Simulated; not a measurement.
A (5,0) SiC nanotube has 20 atoms in a period of 5.294 Å, a mean diameter of 5.09 Å, and lies 259 meV/atom over the flat sheet relaxed at the same level.

The numbers are results of PBE (plane waves to 420 eV, PAW), not measurements. Mesh 1×1×6. No spin polarisation. One-dimensional cell, images about 11 Å apart. A hypothetical model, rolled from the flat sheet. It keeps the symmetry and period of its start, so it need not be a minimum against all distortions.

Question: Which bending rigidity of the sheet does this imply in the thin-plate picture?

Answer: A plate bent to radius R stores D/(2R²) an area. The area an atom is π × 5.09 × 5.294/20 = 4.23 Å², so the stored energy is 0.259/4.23 = 0.0612 eV/Å². With R = 2.545 Å, D = 2R² × 0.0612 = 0.79 eV. At this curvature the harmonic plate is a rough guide.
